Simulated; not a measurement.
# Pressure series in EuO

The reference is EuO in the rock salt structure (space group Fm-3m, No. 225; ferromagnetic).

```yaml
crystal:
  lattice:
    - [0.00000, 2.52344, 2.52344]
    - [2.52344, 0.00000, 2.52344]
    - [2.52344, 2.52344, 0.00000]
  atoms:
    - { symbol: O, position: [0.00000, 0.00000, 0.00000] }
    - { symbol: Eu, position: [0.50000, 0.50000, 0.50000] }
```

Cell and atoms are relaxed at each pressure.

The values are results of Kohn–Sham DFT with the r2SCAN functional, run with PAW and 500 eV plane waves, scalar-relativistic without spin-orbit coupling, not measurements.

```csv
pressure (GPa),volume per atom (Å³/atom)
-2,16.396
-1,16.229
0,16.069
0.3,16.023
0.7,15.963
1.5,15.848
3,15.641
7.5,?
10,14.841
```

Question: Fit the third-order Birch–Murnaghan form P(V) = (3B₀/2)[(V₀/V)^(7/3) − (V₀/V)^(5/3)]·[1 + (3/4)(B₀′ − 4)((V₀/V)^(2/3) − 1)] (squares taken in P) to the rows shown and predict the withheld row.

Answer: Least squares on the printed values gives V₀ = 16.069 Å³/atom, B₀ = 104 GPa, B₀′ = 4.7; this predicts 15.101 Å³/atom, and the run gives 15.102 Å³/atom, in agreement.

Other magnetic orders, which the real material may have, were not ruled out. The state of the 4f shell was not checked for lower solutions. Load acts through the strain it causes; cell and atoms are relaxed under it. No phonon test of stability was made. No other phases were tried under pressure. No Hubbard U is applied, and correlation can decide whether such a compound is a metal.
